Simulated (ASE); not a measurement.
HfN (rock salt; ideal stoichiometry), cell Hf32N32, with the crystal as the starting point [in the run: it stayed crystalline; mean temperature 306 K (target 300 K)]; MD at a mean temperature of 306 K and a mean pressure of 0.0 GPa, 2.3 ps sampled (in preparation the cell's shape was held).

Nuclei are classical, so zero-point motion is missing.

Question: Predict the density; Hf-N-Hf angle from the machine-learned potential CHGNet 0.3.0 in ASE.

Answer: 
The density comes out as 13.59 g/cm³. The Hf-N-Hf angle comes out as mean 107°, spread 34°, most frequent near a right angle.
